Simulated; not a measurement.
**What tensor shear ε_xy = +2.74 % does to TiN**

Consider TiN in the rock salt structure (space group Fm-3m, No. 225; a = 4.247 Å; relaxed with 0.1 eV smearing). Axes: x, y, z lie along the cube axes.

Modification: tensor shear ε_xy = +2.74 % (engineering shear γ = 0.0548), atoms relaxed at fixed cell.

Calculations: PBE, PAW, 420 eV (spin-orbit coupling left out), earlier PAW set. k-mesh 23×23×23 (Γ-centred); smearing 0.1 eV (Fermi–Dirac).

```csv
quantity,base,changed,shift
volume per atom,9.58 Å³,9.57 Å³,-0.01 Å³
space group,Fm-3m (No. 225),Immm (No. 71),–
shortest interatomic distance,2.124 Å,2.124 Å,0.000 Å
energy relative to the base (free energy F),0 meV/atom,+15 meV/atom,+15 meV/atom
"pressure (mean of the normal stresses, compression positive)",0.0 GPa,0.2 GPa,+0.2 GPa
band gap,zero,zero,–
"stress (xx, yy, zz, yz, xz, xy; compression positive)",–,"(0.5, 0.5, -0.2, 0.0, 0.0, -9.0) GPa",–
```

The cells carry an imposed strain or load. Stability against distortions was not tested. All final runs are without spin polarisation. An odd electron count without spin: TiN.
